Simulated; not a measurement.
MoP, response to strain and stress

Start from MoP (space group P-6m2, No. 187; a = 3.2408 Å, c = 3.1954 Å). Axes: x lies along a and z along c of the hexagonal cell.

Strains are applied to the cell and any free atomic positions relax; under stress the whole cell relaxes.

Method: PBE, no spin-orbit coupling.

Candidates:
(a) uniaxial stress, 1 GPa tension along z
(b) isotropic strain +5.35 %
(c) tensor shear ε_xz = −1.33 %

Notes on the quantities. energy relative to the base: free energy F.

Task: Order them by energy relative to the base, highest first.

Result: (b) isotropic strain +5.35 % (+0.217 eV/atom), (c) tensor shear ε_xz = −1.33 % (+5.4 meV/atom), (a) uniaxial stress, 1 GPa tension along z (+0.1 meV/atom)

Without a gap, meshes like the base's 16×16×15 leave anisotropic stresses uncertain by several tenths of a GPa, and small strain energies with them. Stability under load was not tested beyond the relaxation. The final runs are not spin-polarised. An odd electron count without spin: MoP.
